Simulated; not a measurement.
## Effect of strain tensor (xx, yy, zz, yz, xz, xy) = (+3.53, +2.17, −2.63, +0.45, +1.73, −1.04) % on hypothetical cubic perovskite TlSnCl3

The parent structure is TlSnCl$_{3}$ in the cubic perovskite structure (space group Pm-3m, No. 221; a = 5.508 Å; a hypothetical phase, not in the database extracts checked). Axes: x, y, z lie along the cube axes.

One thing is altered: strain tensor (xx, yy, zz, yz, xz, xy) = (+3.53, +2.17, −2.63, +0.45, +1.73, −1.04) %, atoms relaxed at fixed cell.

Computed with r2SCAN (plane waves to 500 eV, PAW, spin-orbit coupling left out). k-mesh 6×6×6 (Γ-centred); smearing 0.05 eV (Fermi–Dirac).

The space group becomes P-1 (No. 2) (base: Pm-3m (No. 221)) and the shortest interatomic distance falls by 0.072 Å to 2.682 Å. The energy goes up by 14 meV/atom and the pressure (mean of the normal stresses, compression positive) goes from zero to -0.57 GPa. The band gap goes up by 0.11 eV to 0.80 eV and the gap character amounts to direct at R₂. The hole mass goes from 0.081 mₑ (at R) to 0.092 mₑ along z, 0.098 mₑ across (at R) and the valley order (the lowest conduction-band minima on the path, energy above the VBM, named in the base's zone) goes from X along ⟨100⟩ 0.69 eV; R along ⟨111⟩ 0.88 eV; a point along ⟨111⟩, about 0.5 Å⁻¹ from Γ 1.07 eV; a point along ⟨110⟩, about 0.5 Å⁻¹ from Γ 1.17 eV to R along [111] 0.80 eV; X along [001] 0.82 eV; X along [010] 0.93 eV; X along [100] 0.95 eV. The stress (xx, yy, zz, yz, xz, xy; compression positive) is (-1.71, -1.23, 1.24, -0.03, -0.10, 0.09) GPa.

Cost of the whole job for the changed cell (relaxation, final SCF and bands): about 2.2 core-minutes (a rough figure).

Spin-orbit coupling, missing from the scalar runs, can matter with Tl. Masses are band curvatures over ±0.01 Å⁻¹ around the edge. No phonon test of stability was made. Many cubic perovskites are stable only at high temperature; tilts and polar distortions were not tested. k-point labels follow each cell's own Brillouin zone.

The program is a code for electronic structure.
